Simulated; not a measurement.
Where the default PAW files enter, the runs use the earlier of the program's two default sets.

Here is the system:

```yaml
crystal:
  lattice:
    - [2.51783, 0.00000, 0.00000]
    - [0.00000, 2.51783, 0.00000]
    - [1.25892, -1.25892, 1.78038]
  atoms:
    - { symbol: C, position: [0.50000, 0.50000, 0.00000] }
    - { symbol: C, position: [0.25000, 0.25000, 0.50000] }
```

Space group of this cell: Fd-3m, diamond. The cell is taken as given.

Method: r2SCAN (plane waves, PAW).

The current runs along the normal of the first two printed vectors; no spin-orbit coupling. Scaled by the factor s: all lengths (ions clamped). The meshes follow the cell: 18×18×18 and 12×12 across at s = 0.98, 16×16×16 and 12×12 across at s = 1.00, 16×16×16 and 12×12 across at s = 1.02.

```json
[
 {"s": "0.98", "mean pressure (GPa)": "30.2", "band gap (eV)": "?"},
 {"s": "1.00", "mean pressure (GPa)": "-0.2", "band gap (eV)": "4.36"},
 {"s": "1.02", "mean pressure (GPa)": "-24.1", "band gap (eV)": "4.23"}
]
```

**Question.** Take the slope of the band gap against ln s from the two given rows, extrapolate to s = 0.98, and say what the run there gives.

**Answer.** Slope = (4.23 − 4.36) / ln 1.02 = -6.56 eV. The line gives 4.36 + (-6.56) × ln 0.98 = 4.49 eV. The run gives 4.52 eV, close to the line. The gaps are read on the k-mesh, which is different at s = 0.98, and are rounded, so the small difference that remains can't be taken as curvature.
